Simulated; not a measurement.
# Worked example: self-consistent single point of Rb3Ba (I4/mmm, 4 atoms in the cell) in the unnamed code

Method of the run: PBEsol, PAW files made with PBE (plane waves; the unnamed code).

The input file:

Unnamed-code input:
```yaml
crystal:
  lattice:
    - [-3.382586, 3.382586, 7.395675]
    - [3.382586, -3.382586, 7.395675]
    - [3.382586, 3.382586, -7.395675]
  atoms:
    - { symbol: Rb, position: [0.750000, 0.250000, 0.500000] }
    - { symbol: Rb, position: [0.250000, 0.750000, 0.500000] }
    - { symbol: Rb, position: [0.500000, 0.500000, 0.000000] }
    - { symbol: Ba, position: [0.000000, 0.000000, 0.000000] }
kpoints:
  mp_grid: { grid: [5, 5, 5] }
hamiltonian:
  xc: pbesol
  pseudopotentials: { paw: { folder: ./paw }, kind: paw }
scf:
  occupations: { method: fermi_dirac, width: 0.1 }
output:
  forces: true
  eigenvalues: true
  stress: true
```

Output (repeated stretches shortened):

```
WARN basis.ecutwfc = 420 eV, the default
WARN dft: RAYON_NUM_THREADS=1 ignored (pool sized by the plan → 1); use --threads N
Pseudopotentials: kind: paw
Pseudopotential: Rb, paw, valence charge 9
Pseudopotential: Ba, paw, valence charge 10
Crystal: 4 atoms, lattice volume = 338.482 Å³
Basis set: ecut = 420 eV, 6641 PW (Γ), exchange–correlation on 120×120×120 points (8 copies of the dense FFT grid, shifted against one another)
Bands: 23, of which v1, the nominal top of the filled ones, is band 19 counted from 1 (18 counted from 0)
Symmetry: 16 space group operations
Space group: I4/mmm (ITA 139), of the structure as read, at distance tolerance 7.0e-5 Å
k-points: 18 of 125
PAW frozen core: Rb, regenerated for the run's functional, and the local potential with it
PAW frozen core: Ba, regenerated for the run's functional, and the local potential with it
Initial density: superposition of atomic densities (chi_scale 0.1, normalization cell, long waves kept (reshape's long-wave potential 0.00 eV rms))
Initial wavefunctions: pseudopotential atomic-orbital guess
Eigensolver: davidson
Functional: x = pbesol(κ = 0.804, μ = 0.12345679012345678), c = pbesol(β = 0.046)
SCF iter   1: F=—  HF=-15513.268748 eV  |F-HF|=—  |Δ(HF+E_count)|=         —  Δρ=2.64e-3  dr2=8.01e-2  ethr=3.10e-3  ⟨swp⟩=7.1  Hψ=2068  notcnv=0
all-band conjugate gradients solve this SCF's bands
preconditioner: auto → Kerker (q_TF=auto, 1.887 Å⁻¹)
SCF iter   2: F=—  HF=-15513.262416 eV  |F-HF|=—  |Δ(HF+E_count)|=   6.33e-3  Δρ=1.71e-3  dr2=4.21e-2  ethr=2.17e-4  ⟨swp⟩=1.0  Hψ=558  notcnv=0
SCF iter   3: F=—  HF=-15513.257461 eV  |F-HF|=—  |Δ(HF+E_count)|=   4.96e-3  Δρ=5.44e-4  dr2=2.19e-3  ethr=1.14e-4  ⟨swp⟩=2.9  Hψ=795  notcnv=0
SCF iter   4: F=—  HF=-15513.257444 eV  |F-HF|=—  |Δ(HF+E_count)|=   1.71e-5  Δρ=1.58e-4  dr2=2.14e-4  ethr=5.92e-6  ⟨swp⟩=2.3  Hψ=658  notcnv=0
SCF iter   5: F=—  HF=-15513.257445 eV  |F-HF|=—  |Δ(HF+E_count)|=   1.25e-6  Δρ=5.04e-5  dr2=2.54e-5  ethr=5.80e-7  ⟨swp⟩=2.9  Hψ=789  notcnv=0
SCF iter   6: F=—  HF=-15513.257603 eV  |F-HF|=—  |Δ(HF+E_count)|=   1.58e-4  Δρ=1.63e-5  dr2=2.14e-6  ethr=6.87e-8  ⟨swp⟩=2.0  Hψ=482  notcnv=0
SCF iter   7: F=—  HF=-15513.257603 eV  |F-HF|=—  |Δ(HF+E_count)|=   5.08e-7  Δρ=3.87e-6  dr2=1.61e-7  ethr=5.79e-9  ⟨swp⟩=2.1  Hψ=741  notcnv=0
SCF iter   8: F=-15513.257603 eV  HF=-15513.257603 eV  |F-HF|=1.25e-9  |Δ(HF+E_count)|=   1.04e-8  Δρ=9.28e-7  dr2=7.10e-9  ethr=2.70e-10  ⟨swp⟩=5.2  Hψ=1616  notcnv=0
SCF 1 converged in 8 iterations: F = -15513.257603 eV  dr2 = 7.10e-9
SCF converged after 8 iterations
Free energy (F): -15513.257603 eV
Harris-Foulkes:  -15513.257603 eV  (|F-HF|=1.25e-9)
Internal energy: -15513.084996 eV  (E = F + TS)
E sigma→0 (E₀):  -15513.171300 eV
Entropy (-TS):   -0.172608 eV (-43.152 meV/atom)
Fermi energy:    2.546917 eV
--- Per-component energies (eV) ---
  E_band       = -458.299786
  E_kinetic    = 692.591672
  E_local      = -2574.039159  (includes V_loc(G=0)·N_el)
  E_nonlocal   = 662.933052
  E_hartree    = 715.354498
  E_xc         = -557.113822
  E_vxc        = -503.664126  (∫ρ·V_xc dr)
  E_paw        = -12830.782141  (= ΣΔE_a)
  E_vpaw       = -166.830703  (= ΣTr[D̂ρ^β])
  E_aug_tail   = -0.000060  (compensation charges beyond the density's cutoff)
  E_ewald      = -1622.551487
  E_core_change = 0.522451  (= ΣΔE_core)
  E_smearing   = -0.172608  (= −TS)
  E_closure    = -0.000000  (closes the sum)
  Σ components = -15513.257603   (vs F -15513.257603, Δ=0.00e0)
--- Forces (eV/Å), atoms counted from 1 ---
  atom   1  Rb     0.00000000     0.00000000     0.00000000
   [... zero for the other atoms too ...]
  max |Σ_I F_I| component: 7.89e-31 eV/Å
--- Stress (GPa, compression-positive) ---
       -0.256979      -0.000000       0.000000
       -0.000000      -0.256979       0.000000
       -0.000000      -0.000000      -0.302577
  P = ⅓ Tr σ = -0.2722 GPa (-2.722 kbar)
  The stress holds the Pulay correction. Without it, at fixed plane waves, as pw.x and ABINIT print it: P = -0.2730 GPa
--- Band table (eV; the first three rows and the last of 18) ---
  k-point 0: bands = ["-27.4717", "-26.0008", "-25.9952", "-25.9261", "-12.5656", "-12.5568", "-12.5568", "-10.1408", "-10.1408", "-10.1087", "-10.0715", "-10.0665", "-10.0665", "-10.0186", "-10.0186", "-10.0126", "0.3591", "2.5510", "2.8311", [...]
  k-point 1: bands = ["-27.4717", "-25.9998", "-25.9962", "-25.9261", "-12.5654", "-12.5575", "-12.5569", "-10.1476", "-10.1118", "-10.0993", "-10.0956", "-10.0804", "-10.0622", "-10.0225", "-10.0158", "-10.0149", "0.6943", "2.8232", "2.9264", [...]
  k-point 2: bands = ["-27.4717", "-25.9982", "-25.9977", "-25.9261", "-12.5652", "-12.5588", "-12.5583", "-10.1568", "-10.1438", "-10.0912", "-10.0835", "-10.0641", "-10.0568", "-10.0235", "-10.0234", "-10.0107", "1.5861", "2.4072", "2.4392", [...]
  k-point 17: bands = ["-27.4717", "-26.0002", "-25.9958", "-25.9261", "-12.5651", "-12.5573", "-12.5566", "-10.1365", "-10.1362", "-10.0914", "-10.0757", "-10.0726", "-10.0709", "-10.0287", "-10.0191", "-10.0181", "1.2054", "1.5270", "2.4426", [...]
```

The run converged in 8 iterations.

The starting cell comes from a database of computed structures (which also holds hypothetical and non-ambient phases and stackings), without a prior relaxation at this level. Its lattice was rescaled by a random factor within 2.5 % of one. The unnamed code's pressure includes its estimate of the finite-basis (Pulay) stress.
